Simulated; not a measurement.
Base system: ZnSiP$_{2}$ in the chalcopyrite structure (space group I-42d, No. 122).

```yaml
crystal:
  lattice:
    - [-2.70926, 2.70926, 5.26983]
    - [2.70926, -2.70926, 5.26983]
    - [2.70926, 2.70926, -5.26983]
  atoms:
    - { symbol: Zn, position: [0.00000, 0.00000, 0.00000] }
    - { symbol: Zn, position: [0.75000, 0.25000, 0.50000] }
    - { symbol: Si, position: [0.50000, 0.50000, 0.00000] }
    - { symbol: Si, position: [0.25000, 0.75000, 0.50000] }
    - { symbol: P, position: [0.87500, 0.85768, 0.48268] }
    - { symbol: P, position: [0.14232, 0.62500, 0.01732] }
    - { symbol: P, position: [0.37500, 0.39232, 0.51732] }
    - { symbol: P, position: [0.60768, 0.12500, 0.98268] }
```

Cartesian axes are those of the cell as printed.

Calculations: PBE, spin-orbit coupling left out.

Base values:

- Band gap: 1.36 eV
- Shortest interatomic distance: 2.272 Å
- Gap character: direct at Γ
- Pressure: 0.00 GPa

One thing is altered: uniaxial strain ε_zz = +3.00 %, all other strain components held at zero; the atoms relax in the strained cell.

**Question.** Estimate the effect on the band gap, shortest interatomic distance, gap character, energy relative to the base and pressure.

**Answer.** The band gap grows by 0.13 eV (1.36 eV → 1.49 eV); the shortest interatomic distance rises by 0.0228 Å, from 2.272 Å to 2.294 Å; the gap character changes from direct at Γ to indirect, Γ → M–S (33 % along); the energy grows by 7.1 meV/atom; the pressure (mean of the normal stresses, compression positive) goes from zero to -2.37 GPa.

Stability against distortions was not tested.
